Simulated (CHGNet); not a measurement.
NiAs-type MnAs

Calculation: the machine-learned potential CHGNet 0.3.0 (trained on PBE and PBE+U data).

Cell (relaxed at this level):

```
CELL_PARAMETERS angstrom
      3.68487     0.00000     0.00000
     -1.84244     3.19120     0.00000
      0.00000     0.00000     5.31506
ATOMIC_POSITIONS crystal
  Mn 0.00000 0.00000 0.00000
  Mn 0.00000 0.00000 0.50000
  As 0.66667 0.33333 0.75000
  As 0.33333 0.66667 0.25000
```

- lattice constant a = 3.685 Å
- lattice parameter c = 5.315 Å

Measured, for comparison: lattice constant a 3.722 Å, lattice parameter c 5.702 Å (room temperature, not corrected to a static lattice; as tabulated in Gonçalves et al. (2011), arXiv:1402.0352). Computed less measured: lattice constant a -1.0 %, lattice parameter c -6.8 %. A static lattice is as a rule a little smaller and stiffer than an uncorrected measurement, which can account for part of this in the lattice constant a.

A machine-learned potential is trained on density-functional data: it inherits that level's misses and adds fitting errors of its own.

Note: elastic tensor is asymmetric by over 3 %: noisy; the model gives imaginary modes for this phase (in the spectrum interpolated from a supercell); this model's volume lies 9 % below that of the starting cell (a measured, published or database cell).
